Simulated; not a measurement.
Start from MgO in the rock salt structure (space group Fm-3m, No. 225; a = 4.254 Å). Axes: x, y, z lie along the cube axes.

Method: PBE, PAW, 420 eV (no spin-orbit coupling).

Strains are applied to the cell and any free atomic positions relax; under biaxial strain the out-of-plane vector relaxes too.

One change was made to it. Results:

```csv
quantity,base,after
electron mass,0.34 mₑ (at Γ),"0.33 mₑ out of plane, 0.35 mₑ in plane (at Γ)"
energy relative to the base (free energy F),0 meV/atom,+7.8 meV/atom
"pressure (mean of the normal stresses, compression positive)",0.01 GPa,4.50 GPa
```

Question: Name the change that was made.
(A) biaxial strain −0.50 %, plane normal [001], relaxed out of plane
(B) biaxial strain −3.00 %, plane normal [001], relaxed out of plane
(C) biaxial strain +1.00 %, plane normal [001], relaxed out of plane
(D) biaxial strain −2.00 %, plane normal [001], relaxed out of plane

Answer: D, biaxial strain −2.00 %, plane normal [001], relaxed out of plane. For comparison, the electron mass in the other runs: biaxial strain −3.00 %, plane normal [001], relaxed out of plane gives 0.32 mₑ out of plane, 0.36 mₑ in plane (at Γ); biaxial strain −0.50 %, plane normal [001], relaxed out of plane gives 0.34 mₑ (at Γ); biaxial strain +1.00 %, plane normal [001], relaxed out of plane gives 0.33 mₑ (at Γ).

The levels and masses belong to the bands next to the band gap. Effective masses come from finite differences of ±0.01 Å⁻¹. Whether these cells are dynamically stable was not tested.
